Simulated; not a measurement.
A junction of AlN and MgO (wurtzite type) with the (10-10) plane, the lattice of AlN, plain interfaces has a valence offset of -2.11 eV and a conduction offset of -2.33 eV (MgO less AlN; cell of 4/4 layers).

Plane-wave PAW runs of the program at 420 eV without spin–orbit coupling: superlattices relaxed at PBE give the line-up of the potential, and HSE06 the edges of the strained bulks, on coarser meshes and at the points of PBE's edges. Conduction edges are the lowest valleys, and lattices are PBE's, which mostly lie over measured ones. Materials are held in the type named, stable or not, and perovskites are cubic and untilted by symmetry.

The pair is picked from cases where an offset moves by 0.05 eV or more; larger jumps than 0.2 eV per 1 % of strain, or 0.6 eV, are left out as doubtful line-ups.

**Question.** How do they change on going to the (11-20) plane (cell of 7/7 layers)?

**Answer.** The valence offset moves by -0.09 eV to -2.20 eV, and the conduction offset moves by -0.15 eV to -2.48 eV.
